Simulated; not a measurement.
For LiAlO2 (R-3m, No. 166, 4 atoms in the cell; start mp-8001; the layered α phase, with Li and Al in octahedral sites), PBEsol (PAW) gives:

```
Quantity                              Result
------------------------------  ------------
equilibrium lattice constant a       2.802 Å
c axis length                       14.185 Å
bulk modulus                         142 GPa
cohesive energy                 5.86 eV/atom
band gap                             6.38 eV
```

Task: What does r²SCAN (PAW) give for the same quantities?

Result: 
- lattice constant a: 2.796 Å (shrinks by 0.2 %)
- lattice parameter c: 14.157 Å (falls by 0.2 %)
- bulk modulus: 150 GPa (grows by 5.6 %)
- cohesive energy: 5.69 eV/atom (falls by 0.17 eV/atom)
- band gap: 7.48 eV (increases by 1.10 eV)

Changes are worked out from the printed values.

Unless a cell is named, each level is at its own relaxed cell (PBEsol 8.04, r²SCAN 7.99 Å³/atom).

Density-functional gaps are differences of (generalised) Kohn–Sham levels.

Caveats: the bulk modulus is −V dP/dV from two relaxed cells at ±2 % in volume (PBEsol, r²SCAN); the relaxation could not lower the start's symmetry, so the cell can be a saddle point above a distorted one (PBEsol, r²SCAN). The program's density-functional and Hartree–Fock values are scalar-relativistic unless marked +SOC, with PAW data made under PBE.

A start named mp-… is a Materials Project structure, which need not be a measured phase.
